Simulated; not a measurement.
A frame of ab initio MD of amorphous Al46O73H2 on silicon (001) on the last leg of its preparation, 525 fs into this leg, kinetic temperature 765 K, at a set volume with the inner silicon atoms (Si17 to Si56) held and all others free. The leg lasts 0.5 ps and starts with fresh velocities, so the frame isn't in equilibrium. It is a model cell: composition and starting density were chosen by hand.

```
CELL_PARAMETERS angstrom
     10.94000     0.00000     0.00000
      0.00000    10.94000     0.00000
      0.00000     0.00000    24.42240
ATOMIC_POSITIONS crystal
  Si 0.98418 0.02180 0.01366
  Si 0.26577 0.28597 0.01565
  Si 0.94519 0.55525 0.02617
  Si 0.22295 0.75383 0.01200
  Si 0.52072 0.99699 0.00945
  Si 0.77379 0.22676 0.01492
  Si 0.51905 0.50218 0.01062
  Si 0.78951 0.69549 0.01216
  Si 0.12687 0.14194 0.06946
  Si 0.40163 0.38739 0.07230
  Si 0.12049 0.61613 0.06467
  Si 0.38176 0.87168 0.05879
  Si 0.62801 0.13402 0.07467
  Si 0.87518 0.37633 0.07258
  Si 0.62431 0.63306 0.06547
  Si 0.87494 0.87041 0.06343
  Si 0.00000 0.25000 0.12427
  Si 0.25000 0.00000 0.12427
  Si 0.00000 0.75000 0.12427
  Si 0.25000 0.50000 0.12427
  Si 0.50000 0.25000 0.12427
  Si 0.75000 0.00000 0.12427
  Si 0.50000 0.75000 0.12427
  Si 0.75000 0.50000 0.12427
  Si 0.12495 0.37495 0.18024
  Si 0.37495 0.12495 0.18024
  Si 0.12495 0.87495 0.18024
  Si 0.37495 0.62495 0.18024
  Si 0.62495 0.37495 0.18024
  Si 0.87495 0.12495 0.18024
  Si 0.62495 0.87495 0.18024
  Si 0.87495 0.62495 0.18024
  Si 0.00000 0.00000 0.23626
  Si 0.25000 0.25000 0.23626
  Si 0.00000 0.50000 0.23626
  Si 0.25000 0.75000 0.23626
  Si 0.50000 0.00000 0.23626
  Si 0.75000 0.25000 0.23626
  Si 0.50000 0.50000 0.23626
  Si 0.75000 0.75000 0.23626
  Si 0.12495 0.12495 0.29227
  Si 0.37495 0.37495 0.29227
  Si 0.12495 0.62495 0.29227
  Si 0.37495 0.87495 0.29227
  Si 0.62495 0.12495 0.29227
  Si 0.87495 0.37495 0.29227
  Si 0.62495 0.62495 0.29227
  Si 0.87495 0.87495 0.29227
  Si 0.00000 0.25000 0.34825
  Si 0.25000 0.00000 0.34825
  Si 0.00000 0.75000 0.34825
  Si 0.25000 0.50000 0.34825
  Si 0.50000 0.25000 0.34825
  Si 0.75000 0.00000 0.34825
  Si 0.50000 0.75000 0.34825
  Si 0.75000 0.50000 0.34825
  Si 0.11499 0.37598 0.40303
  Si 0.35232 0.13319 0.40709
  Si 0.12248 0.86814 0.40133
  Si 0.35851 0.61249 0.40836
  Si 0.62535 0.38643 0.41493
  Si 0.87599 0.12970 0.41534
  Si 0.62222 0.88379 0.40735
  Si 0.85976 0.64888 0.40326
  Si 0.99231 0.97569 0.45848
  Si 0.25130 0.28453 0.46432
  Si 0.01755 0.54006 0.45022
  Si 0.26061 0.76278 0.45869
  Si 0.46733 0.98679 0.45626
  Si 0.75531 0.26474 0.47055
  Si 0.47594 0.49268 0.47165
  Si 0.72195 0.74043 0.45992
  Al 0.70832 0.94358 0.92035
  Al 0.26717 0.69609 0.56189
  Al 0.08181 0.02256 0.77633
  Al 0.89365 0.89795 0.71738
  Al 0.03356 0.66211 0.85290
  Al 0.67264 0.19362 0.74990
  Al 0.23189 0.17369 0.59552
  Al 0.04856 0.55920 0.54400
  Al 0.55866 0.67468 0.55457
  Al 0.82935 0.06741 0.60415
  Al 0.95649 0.68598 0.64815
  Al 0.38103 0.30712 0.89475
  Al 0.94393 0.46469 0.94036
  Al 0.20395 0.26608 0.71923
  Al 0.64842 0.21550 0.86878
  Al 0.37550 0.51993 0.70616
  Al 0.85354 0.34583 0.57039
  Al 0.34813 0.04352 0.67509
  Al 0.13294 0.92688 0.63668
  Al 0.39568 0.06668 0.94044
  Al 0.09961 0.49946 0.75131
  Al 0.94863 0.13977 0.90208
  Al 0.59022 0.34332 0.65057
  Al 0.44174 0.57006 0.84517
  Al 0.78449 0.46451 0.69980
  Al 0.93850 0.17094 0.68673
  Al 0.22340 0.12018 0.84265
  Al 0.34194 0.88021 0.84418
  Al 0.70683 0.72884 0.66606
  Al 0.12665 0.42510 0.63119
  Al 0.35579 0.91416 0.56075
  Al 0.86899 0.84210 0.85931
  Al 0.43572 0.78666 0.70705
  Al 0.74947 0.61742 0.88493
  Al 0.40594 0.39526 0.57880
  Al 0.60887 0.94207 0.81689
  Al 0.09322 0.36864 0.86449
  Al 0.32380 0.52762 0.96734
  Al 0.13214 0.91640 0.92279
  Al 0.04008 0.10810 0.52703
  Al 0.86666 0.33359 0.80234
  Al 0.61660 0.01387 0.67550
  Al 0.60629 0.45109 0.78882
  Al 0.88030 0.81623 0.52792
  Al 0.57823 0.12423 0.55672
  Al 0.66825 0.37874 0.95916
  O  0.74549 0.88355 0.68232
  O  0.64681 0.93594 0.98660
  O  0.11948 0.85873 0.99253
  O  0.87209 0.98442 0.90302
  O  0.20649 0.83173 0.58301
  O  0.68732 0.84529 0.86381
  O  0.04341 0.51993 0.88589
  O  0.59541 0.67465 0.48537
  O  0.03802 0.53131 0.68418
  O  0.99329 0.43518 0.58287
  O  0.60414 0.57203 0.85627
  O  0.57859 0.71490 0.70545
  O  0.34343 0.88565 0.48257
  O  0.19525 0.55316 0.58671
  O  0.11939 0.62405 0.79211
  O  0.90460 0.18526 0.56293
  O  0.55286 0.30069 0.90859
  O  0.81505 0.36848 0.50782
  O  0.32983 0.66574 0.69811
  O  0.24079 0.43448 0.72694
  O  0.19077 0.18125 0.51025
  O  0.95769 0.68563 0.56912
  O  0.06345 0.05449 0.95112
  O  0.82627 0.62530 0.68462
  O  0.04747 0.80804 0.88476
  O  0.47416 0.02352 0.52101
  O  0.74918 0.71831 0.94629
  O  0.67891 0.71813 0.59406
  O  0.65856 0.05555 0.60846
  O  0.32857 0.19924 0.68064
  O  0.80073 0.47093 0.77969
  O  0.59507 0.18897 0.68546
  O  0.37116 0.13406 0.87508
  O  0.62228 0.42486 0.71107
  O  0.29121 0.93823 0.91337
  O  0.06028 0.11109 0.84835
  O  0.37669 0.71664 0.86451
  O  0.46995 0.94487 0.68035
  O  0.47458 0.87289 0.79270
  O  0.76808 0.38206 0.63475
  O  0.34340 0.05486 0.60169
  O  0.20152 0.94380 0.81709
  O  0.59762 0.28581 0.80407
  O  0.51698 0.26949 0.58617
  O  0.43771 0.44236 0.64568
  O  0.82712 0.24473 0.73586
  O  0.23633 0.29692 0.85680
  O  0.19281 0.14371 0.77124
  O  0.67181 0.02840 0.75852
  O  0.82615 0.21649 0.85014
  O  0.22996 0.93743 0.69392
  O  0.28715 0.68397 0.95942
  O  0.25032 0.33995 0.59690
  O  0.92332 0.88624 0.78924
  O  0.45294 0.52075 0.77630
  O  0.49773 0.51588 0.53843
  O  0.61602 0.05360 0.87780
  O  0.86643 0.10697 0.99589
  O  0.06810 0.28144 0.67635
  O  0.20993 0.41091 0.97746
  O  0.03010 0.37139 0.79714
  O  0.87205 0.67660 0.84465
  O  0.36684 0.35510 0.49780
  O  0.88995 0.93011 0.57532
  O  0.78763 0.45468 0.91246
  O  0.34801 0.21837 0.96344
  O  0.99143 0.30613 0.91690
  O  0.09571 0.05641 0.59440
  O  0.65774 0.16903 0.50049
  O  0.42120 0.76043 0.57127
  O  0.99122 0.03842 0.71574
  O  0.00649 0.81767 0.67238
  O  0.36719 0.47670 0.89549
  H  0.35326 0.69742 0.90486
  H  0.11881 0.63743 0.44034
```

The numbers are results of PBE, scalar-relativistic without spin-orbit coupling (plane waves to 420 eV, PAW), not measurements. Sampling: the zone centre alone; Fermi-Dirac width 0.1 eV; no spin polarisation.

Q: Give the forces on the atoms.

A: 
```json
[
 {"atom": "Si1", "Fx": "2.53", "Fy": "0.23", "Fz": "0.06"},
 {"atom": "Si2", "Fx": "-0.51", "Fy": "0.70", "Fz": "-1.00"},
 {"atom": "Si3", "Fx": "-0.33", "Fy": "-0.99", "Fz": "-0.12"},
 {"atom": "Si4", "Fx": "0.20", "Fy": "1.92", "Fz": "0.59"},
 {"atom": "Si5", "Fx": "0.47", "Fy": "0.48", "Fz": "1.94"},
 {"atom": "Si6", "Fx": "-0.11", "Fy": "-0.12", "Fz": "0.75"},
 {"atom": "Si7", "Fx": "0.22", "Fy": "-0.26", "Fz": "0.33"},
 {"atom": "Si8", "Fx": "-0.27", "Fy": "1.39", "Fz": "0.51"},
 {"atom": "Si9", "Fx": "0.57", "Fy": "-0.91", "Fz": "-0.91"},
 {"atom": "Si10", "Fx": "-0.78", "Fy": "0.17", "Fz": "0.05"},
 {"atom": "Si11", "Fx": "0.34", "Fy": "0.46", "Fz": "1.69"},
 {"atom": "Si12", "Fx": "-0.66", "Fy": "-0.22", "Fz": "1.31"},
 {"atom": "Si13", "Fx": "-0.11", "Fy": "-0.83", "Fz": "-1.50"},
 {"atom": "Si14", "Fx": "-0.21", "Fy": "-0.04", "Fz": "-0.67"},
 {"atom": "Si15", "Fx": "0.64", "Fy": "-0.45", "Fz": "0.99"},
 {"atom": "Si16", "Fx": "-0.15", "Fy": "-0.41", "Fz": "0.08"},
 {"atom": "Si17", "Fx": "0.06", "Fy": "0.71", "Fz": "0.87"},
 {"atom": "Si18", "Fx": "0.49", "Fy": "0.20", "Fz": "-0.98"},
 {"atom": "Si19", "Fx": "0.42", "Fy": "0.11", "Fz": "-0.34"},
 {"atom": "Si20", "Fx": "0.22", "Fy": "-0.11", "Fz": "-0.26"},
 {"atom": "Si21", "Fx": "0.12", "Fy": "0.09", "Fz": "1.52"},
 {"atom": "Si22", "Fx": "0.23", "Fy": "-0.58", "Fz": "-0.16"},
 {"atom": "Si23", "Fx": "-0.23", "Fy": "0.50", "Fz": "-0.54"},
 {"atom": "Si24", "Fx": "-1.02", "Fy": "0.22", "Fz": "0.20"},
 {"atom": "Si25", "Fx": "0.00", "Fy": "-0.13", "Fz": "0.11"},
 {"atom": "Si26", "Fx": "-0.05", "Fy": "-0.14", "Fz": "-0.01"},
 {"atom": "Si27", "Fx": "-0.10", "Fy": "-0.03", "Fz": "-0.06"},
 {"atom": "Si28", "Fx": "-0.09", "Fy": "0.10", "Fz": "-0.04"},
 {"atom": "Si29", "Fx": "0.02", "Fy": "0.11", "Fz": "0.24"},
 {"atom": "Si30", "Fx": "0.06", "Fy": "-0.15", "Fz": "-0.06"},
 {"atom": "Si31", "Fx": "0.01", "Fy": "0.03", "Fz": "0.03"},
 {"atom": "Si32", "Fx": "0.04", "Fy": "0.01", "Fz": "-0.05"},
 {"atom": "Si33", "Fx": "-0.03", "Fy": "0.19", "Fz": "-0.02"},
 {"atom": "Si34", "Fx": "-0.02", "Fy": "0.04", "Fz": "0.01"},
 {"atom": "Si35", "Fx": "0.09", "Fy": "0.09", "Fz": "-0.01"},
 {"atom": "Si36", "Fx": "0.05", "Fy": "0.18", "Fz": "0.03"},
 {"atom": "Si37", "Fx": "0.03", "Fy": "0.01", "Fz": "-0.03"},
 {"atom": "Si38", "Fx": "-0.11", "Fy": "0.03", "Fz": "0.03"},
 {"atom": "Si39", "Fx": "-0.05", "Fy": "-0.09", "Fz": "0.01"},
 {"atom": "Si40", "Fx": "-0.08", "Fy": "0.01", "Fz": "-0.02"},
 {"atom": "Si41", "Fx": "0.04", "Fy": "-0.08", "Fz": "0.01"},
 {"atom": "Si42", "Fx": "0.16", "Fy": "0.05", "Fz": "0.07"},
 {"atom": "Si43", "Fx": "-0.12", "Fy": "-0.04", "Fz": "0.04"},
 {"atom": "Si44", "Fx": "0.04", "Fy": "0.07", "Fz": "0.07"},
 {"atom": "Si45", "Fx": "0.13", "Fy": "-0.06", "Fz": "0.09"},
 {"atom": "Si46", "Fx": "0.01", "Fy": "-0.10", "Fz": "0.13"},
 {"atom": "Si47", "Fx": "0.00", "Fy": "0.00", "Fz": "0.02"},
 {"atom": "Si48", "Fx": "0.15", "Fy": "0.01", "Fz": "0.04"},
 {"atom": "Si49", "Fx": "-0.72", "Fy": "-0.90", "Fz": "0.50"},
 {"atom": "Si50", "Fx": "-0.56", "Fy": "-0.26", "Fz": "-0.16"},
 {"atom": "Si51", "Fx": "-0.43", "Fy": "0.04", "Fz": "-0.70"},
 {"atom": "Si52", "Fx": "-0.70", "Fy": "-0.97", "Fz": "-0.39"},
 {"atom": "Si53", "Fx": "-0.15", "Fy": "0.26", "Fz": "1.25"},
 {"atom": "Si54", "Fx": "0.01", "Fy": "1.07", "Fz": "0.90"},
 {"atom": "Si55", "Fx": "-0.27", "Fy": "-0.43", "Fz": "0.85"},
 {"atom": "Si56", "Fx": "-0.23", "Fy": "0.46", "Fz": "0.76"},
 {"atom": "Si57", "Fx": "0.41", "Fy": "1.36", "Fz": "0.27"},
 {"atom": "Si58", "Fx": "1.23", "Fy": "0.68", "Fz": "-0.57"},
 {"atom": "Si59", "Fx": "0.70", "Fy": "0.83", "Fz": "0.28"},
 {"atom": "Si60", "Fx": "1.65", "Fy": "1.32", "Fz": "-0.01"},
 {"atom": "Si61", "Fx": "-0.28", "Fy": "-0.69", "Fz": "-1.14"},
 {"atom": "Si62", "Fx": "0.02", "Fy": "-0.42", "Fz": "-1.61"},
 {"atom": "Si63", "Fx": "-0.12", "Fy": "-0.23", "Fz": "-0.85"},
 {"atom": "Si64", "Fx": "0.31", "Fy": "-1.71", "Fz": "-0.67"},
 {"atom": "Si65", "Fx": "-0.79", "Fy": "-1.16", "Fz": "-0.65"},
 {"atom": "Si66", "Fx": "0.59", "Fy": "-1.92", "Fz": "-0.17"},
 {"atom": "Si67", "Fx": "0.12", "Fy": "0.07", "Fz": "-1.01"},
 {"atom": "Si68", "Fx": "-1.14", "Fy": "-0.82", "Fz": "0.58"},
 {"atom": "Si69", "Fx": "-1.59", "Fy": "-0.30", "Fz": "-0.96"},
 {"atom": "Si70", "Fx": "-1.90", "Fy": "-1.52", "Fz": "-2.11"},
 {"atom": "Si71", "Fx": "0.03", "Fy": "-0.89", "Fz": "-1.66"},
 {"atom": "Si72", "Fx": "0.29", "Fy": "1.14", "Fz": "1.10"},
 {"atom": "Al73", "Fx": "0.10", "Fy": "1.14", "Fz": "1.20"},
 {"atom": "Al74", "Fx": "-0.43", "Fy": "-1.98", "Fz": "-0.50"},
 {"atom": "Al75", "Fx": "0.04", "Fy": "-1.29", "Fz": "1.73"},
 {"atom": "Al76", "Fx": "0.21", "Fy": "0.59", "Fz": "0.35"},
 {"atom": "Al77", "Fx": "1.53", "Fy": "-0.27", "Fz": "-1.91"},
 {"atom": "Al78", "Fx": "-0.25", "Fy": "-0.40", "Fz": "-0.94"},
 {"atom": "Al79", "Fx": "-0.08", "Fy": "0.49", "Fz": "-0.70"},
 {"atom": "Al80", "Fx": "-0.24", "Fy": "0.23", "Fz": "0.53"},
 {"atom": "Al81", "Fx": "-0.22", "Fy": "0.01", "Fz": "0.14"},
 {"atom": "Al82", "Fx": "0.73", "Fy": "-1.05", "Fz": "-0.11"},
 {"atom": "Al83", "Fx": "0.75", "Fy": "-4.36", "Fz": "-1.40"},
 {"atom": "Al84", "Fx": "-0.86", "Fy": "-0.81", "Fz": "0.78"},
 {"atom": "Al85", "Fx": "0.42", "Fy": "-1.94", "Fz": "-1.04"},
 {"atom": "Al86", "Fx": "1.32", "Fy": "-1.23", "Fz": "0.77"},
 {"atom": "Al87", "Fx": "1.46", "Fy": "-1.40", "Fz": "-1.08"},
 {"atom": "Al88", "Fx": "1.05", "Fy": "-0.63", "Fz": "0.62"},
 {"atom": "Al89", "Fx": "2.69", "Fy": "-0.28", "Fz": "4.71"},
 {"atom": "Al90", "Fx": "-1.34", "Fy": "-0.22", "Fz": "0.87"},
 {"atom": "Al91", "Fx": "-1.14", "Fy": "-1.99", "Fz": "0.08"},
 {"atom": "Al92", "Fx": "-1.36", "Fy": "0.21", "Fz": "-0.92"},
 {"atom": "Al93", "Fx": "-0.54", "Fy": "1.20", "Fz": "0.15"},
 {"atom": "Al94", "Fx": "0.71", "Fy": "-0.19", "Fz": "-0.28"},
 {"atom": "Al95", "Fx": "-0.97", "Fy": "-1.74", "Fz": "-0.50"},
 {"atom": "Al96", "Fx": "-0.40", "Fy": "1.30", "Fz": "0.77"},
 {"atom": "Al97", "Fx": "-0.10", "Fy": "0.38", "Fz": "0.66"},
 {"atom": "Al98", "Fx": "-1.40", "Fy": "1.44", "Fz": "-0.95"},
 {"atom": "Al99", "Fx": "0.31", "Fy": "1.66", "Fz": "-0.23"},
 {"atom": "Al100", "Fx": "-0.36", "Fy": "-1.22", "Fz": "-1.04"},
 {"atom": "Al101", "Fx": "-2.13", "Fy": "0.37", "Fz": "-1.06"},
 {"atom": "Al102", "Fx": "-1.70", "Fy": "0.79", "Fz": "-0.06"},
 {"atom": "Al103", "Fx": "0.24", "Fy": "0.42", "Fz": "-1.40"},
 {"atom": "Al104", "Fx": "2.06", "Fy": "1.04", "Fz": "-1.77"},
 {"atom": "Al105", "Fx": "0.75", "Fy": "-0.44", "Fz": "0.76"},
 {"atom": "Al106", "Fx": "-0.92", "Fy": "-0.63", "Fz": "0.78"},
 {"atom": "Al107", "Fx": "-0.50", "Fy": "-1.15", "Fz": "-1.31"},
 {"atom": "Al108", "Fx": "0.24", "Fy": "0.85", "Fz": "-0.85"},
 {"atom": "Al109", "Fx": "0.55", "Fy": "-0.21", "Fz": "0.85"},
 {"atom": "Al110", "Fx": "-0.22", "Fy": "-0.69", "Fz": "-1.08"},
 {"atom": "Al111", "Fx": "-1.18", "Fy": "-0.34", "Fz": "0.99"},
 {"atom": "Al112", "Fx": "-0.30", "Fy": "0.13", "Fz": "1.10"},
 {"atom": "Al113", "Fx": "1.20", "Fy": "-0.75", "Fz": "-0.91"},
 {"atom": "Al114", "Fx": "1.70", "Fy": "0.09", "Fz": "1.81"},
 {"atom": "Al115", "Fx": "0.98", "Fy": "0.90", "Fz": "-1.51"},
 {"atom": "Al116", "Fx": "-0.08", "Fy": "-0.45", "Fz": "-0.19"},
 {"atom": "Al117", "Fx": "-1.79", "Fy": "1.75", "Fz": "-0.55"},
 {"atom": "Al118", "Fx": "-0.52", "Fy": "0.11", "Fz": "-1.06"},
 {"atom": "O119", "Fx": "1.25", "Fy": "0.68", "Fz": "0.33"},
 {"atom": "O120", "Fx": "0.98", "Fy": "-0.70", "Fz": "-1.41"},
 {"atom": "O121", "Fx": "0.94", "Fy": "-1.03", "Fz": "-0.18"},
 {"atom": "O122", "Fx": "-2.64", "Fy": "-1.30", "Fz": "-0.41"},
 {"atom": "O123", "Fx": "-0.14", "Fy": "2.62", "Fz": "1.33"},
 {"atom": "O124", "Fx": "1.62", "Fy": "-0.97", "Fz": "-1.19"},
 {"atom": "O125", "Fx": "0.23", "Fy": "-0.30", "Fz": "1.14"},
 {"atom": "O126", "Fx": "0.08", "Fy": "-0.47", "Fz": "-0.79"},
 {"atom": "O127", "Fx": "0.30", "Fy": "0.07", "Fz": "-1.12"},
 {"atom": "O128", "Fx": "-0.09", "Fy": "-1.30", "Fz": "0.52"},
 {"atom": "O129", "Fx": "0.27", "Fy": "-1.20", "Fz": "-1.48"},
 {"atom": "O130", "Fx": "-0.90", "Fy": "-0.08", "Fz": "0.17"},
 {"atom": "O131", "Fx": "0.88", "Fy": "0.59", "Fz": "-0.42"},
 {"atom": "O132", "Fx": "-0.18", "Fy": "1.95", "Fz": "-0.68"},
 {"atom": "O133", "Fx": "-0.76", "Fy": "0.35", "Fz": "1.25"},
 {"atom": "O134", "Fx": "0.04", "Fy": "0.50", "Fz": "-0.68"},
 {"atom": "O135", "Fx": "-0.04", "Fy": "0.99", "Fz": "0.85"},
 {"atom": "O136", "Fx": "-0.88", "Fy": "1.71", "Fz": "-2.26"},
 {"atom": "O137", "Fx": "0.38", "Fy": "2.23", "Fz": "-0.26"},
 {"atom": "O138", "Fx": "-0.36", "Fy": "-2.17", "Fz": "-0.51"},
 {"atom": "O139", "Fx": "-0.38", "Fy": "0.77", "Fz": "1.93"},
 {"atom": "O140", "Fx": "0.13", "Fy": "0.27", "Fz": "1.40"},
 {"atom": "O141", "Fx": "-0.77", "Fy": "-0.04", "Fz": "0.10"},
 {"atom": "O142", "Fx": "-0.70", "Fy": "0.35", "Fz": "-0.60"},
 {"atom": "O143", "Fx": "-0.80", "Fy": "-0.47", "Fz": "-0.21"},
 {"atom": "O144", "Fx": "1.02", "Fy": "0.04", "Fz": "2.44"},
 {"atom": "O145", "Fx": "0.68", "Fy": "-0.63", "Fz": "-0.62"},
 {"atom": "O146", "Fx": "0.23", "Fy": "-0.36", "Fz": "1.12"},
 {"atom": "O147", "Fx": "1.10", "Fy": "-0.87", "Fz": "-0.95"},
 {"atom": "O148", "Fx": "-1.78", "Fy": "0.42", "Fz": "0.29"},
 {"atom": "O149", "Fx": "-1.94", "Fy": "-0.40", "Fz": "-0.78"},
 {"atom": "O150", "Fx": "0.18", "Fy": "-0.28", "Fz": "1.09"},
 {"atom": "O151", "Fx": "0.99", "Fy": "-0.42", "Fz": "-1.58"},
 {"atom": "O152", "Fx": "1.29", "Fy": "0.94", "Fz": "1.79"},
 {"atom": "O153", "Fx": "1.27", "Fy": "-0.04", "Fz": "-0.25"},
 {"atom": "O154", "Fx": "-0.96", "Fy": "-0.44", "Fz": "-0.04"},
 {"atom": "O155", "Fx": "-0.20", "Fy": "0.21", "Fz": "0.30"},
 {"atom": "O156", "Fx": "1.12", "Fy": "-1.09", "Fz": "0.29"},
 {"atom": "O157", "Fx": "-1.91", "Fy": "0.53", "Fz": "1.02"},
 {"atom": "O158", "Fx": "-0.67", "Fy": "-0.31", "Fz": "-1.05"},
 {"atom": "O159", "Fx": "-0.30", "Fy": "-1.00", "Fz": "-0.85"},
 {"atom": "O160", "Fx": "1.46", "Fy": "0.05", "Fz": "0.30"},
 {"atom": "O161", "Fx": "1.12", "Fy": "-0.35", "Fz": "-0.39"},
 {"atom": "O162", "Fx": "0.75", "Fy": "0.32", "Fz": "0.23"},
 {"atom": "O163", "Fx": "1.10", "Fy": "0.76", "Fz": "1.31"},
 {"atom": "O164", "Fx": "0.70", "Fy": "0.79", "Fz": "0.94"},
 {"atom": "O165", "Fx": "-0.43", "Fy": "0.27", "Fz": "0.20"},
 {"atom": "O166", "Fx": "0.46", "Fy": "1.94", "Fz": "-2.44"},
 {"atom": "O167", "Fx": "-0.93", "Fy": "0.72", "Fz": "0.48"},
 {"atom": "O168", "Fx": "-2.07", "Fy": "0.14", "Fz": "0.81"},
 {"atom": "O169", "Fx": "0.27", "Fy": "1.02", "Fz": "-0.80"},
 {"atom": "O170", "Fx": "-0.25", "Fy": "-0.68", "Fz": "-0.39"},
 {"atom": "O171", "Fx": "-0.73", "Fy": "-1.76", "Fz": "0.30"},
 {"atom": "O172", "Fx": "-0.08", "Fy": "0.53", "Fz": "-0.24"},
 {"atom": "O173", "Fx": "0.47", "Fy": "-0.98", "Fz": "0.37"},
 {"atom": "O174", "Fx": "-0.90", "Fy": "0.07", "Fz": "1.91"},
 {"atom": "O175", "Fx": "0.17", "Fy": "0.56", "Fz": "-0.58"},
 {"atom": "O176", "Fx": "-1.30", "Fy": "2.09", "Fz": "-0.66"},
 {"atom": "O177", "Fx": "0.69", "Fy": "-0.29", "Fz": "0.13"},
 {"atom": "O178", "Fx": "0.70", "Fy": "-0.78", "Fz": "1.07"},
 {"atom": "O179", "Fx": "-0.48", "Fy": "0.20", "Fz": "-1.13"},
 {"atom": "O180", "Fx": "-1.12", "Fy": "0.35", "Fz": "1.04"},
 {"atom": "O181", "Fx": "0.26", "Fy": "1.41", "Fz": "-0.11"},
 {"atom": "O182", "Fx": "-0.87", "Fy": "1.26", "Fz": "1.00"},
 {"atom": "O183", "Fx": "-0.70", "Fy": "1.43", "Fz": "0.33"},
 {"atom": "O184", "Fx": "-0.85", "Fy": "0.71", "Fz": "0.86"},
 {"atom": "O185", "Fx": "0.21", "Fy": "-0.30", "Fz": "-0.13"},
 {"atom": "O186", "Fx": "1.94", "Fy": "1.65", "Fz": "0.84"},
 {"atom": "O187", "Fx": "1.36", "Fy": "0.55", "Fz": "-0.34"},
 {"atom": "O188", "Fx": "0.44", "Fy": "-0.27", "Fz": "0.30"},
 {"atom": "O189", "Fx": "0.59", "Fy": "-0.88", "Fz": "1.01"},
 {"atom": "O190", "Fx": "0.51", "Fy": "2.57", "Fz": "0.55"},
 {"atom": "O191", "Fx": "0.55", "Fy": "-0.11", "Fz": "-0.12"},
 {"atom": "H192", "Fx": "-0.44", "Fy": "1.02", "Fz": "-0.64"},
 {"atom": "H193", "Fx": "-0.04", "Fy": "-0.19", "Fz": "-0.26"}
]
```
(forces in eV/Å)
